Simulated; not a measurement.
FeS2, pressure series

Take FeS₂ (space group Pnnm, No. 58; a = 4.3675 Å, b = 5.3331 Å, c = 3.3444 Å; non-magnetic) as the base.

Cell and atoms are relaxed at each pressure.

Level of theory: PBEsol, no SOC.

| pressure (GPa) | volume per atom (Å³/atom) |
|---|---|
| -2 | 13.138 |
| -1 | ? |
| 0 | 12.983 |
| 3 | 12.769 |
| 7 | 12.511 |
| 15 | 12.069 |
| 30 | 11.419 |
| 50 | 10.770 |
| 75 | 10.159 |

**Question.** Fit the third-order Birch–Murnaghan form P(V) = (3B₀/2)[(V₀/V)^(7/3) − (V₀/V)^(5/3)]·[1 + (3/4)(B₀′ − 4)((V₀/V)^(2/3) − 1)] (squares taken in P) to the rows shown and predict the withheld row.

**Answer.** Least squares on the printed values gives V₀ = 12.982 Å³/atom, B₀ = 174 GPa, B₀′ = 4.5; this predicts 13.058 Å³/atom, and the run gives 13.059 Å³/atom, in agreement.

Load acts through the strain it causes; cell and atoms are relaxed under it. No phonon test of stability was made. Competing high-pressure phases were not computed. Starting moments died away, wholly or in part, for the base; another magnetic solution may exist. All final runs are without spin polarisation.
